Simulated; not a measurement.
H on the 1x1 (100) surface of rock-salt TiC (cut with top plane C + Ti), one in a 2x2 cell: adsorption energies (eV for each) against ½ H2(g) (plane waves, PAW). Structures relaxed with PBE; the other functionals are single points on them, with slab and gas at the same level. No dispersion, zero-point or thermal terms. Rows are starts at which the adsorbate stayed; left out, since it moved away, changed or didn't bind there, or the run didn't converge: bridge C-Ti (span 2.2 Å).

Host crystal: rock-salt TiC, a metal or without a clear band gap (PBE).

Set-up: 33 atoms, 6.6 Å thick at the start under the adsorbate (thin: gaps and levels are the slab's own); mesh 5x5x1; 0.1 eV smearing; dipole correction on; 16 atoms held, the rest relaxed; each run with such symmetry as its start has, which keeps H from sliding sideways off these sites, so that they needn't be minima; no spin, no spin-orbit, no U, no dispersion correction.

| site | PBE | RPBE | r2SCAN |
|---|---|---|---|
| top C | -0.47 | -0.32 | -0.51 |
| top Ti | 1.64 | 1.71 | 1.66 |
| hollow C-C-Ti-Ti | 0.54 | 0.72 | 0.61 |

RPBE moves the energies by 0.13 eV on average against PBE and puts 'top C' lowest, as PBE does. r2SCAN lowers 'top C' and raises the other two sites slightly against PBE, and puts 'top C' lowest, as PBE does.

The program is a quantum-chemistry and plane-wave code.
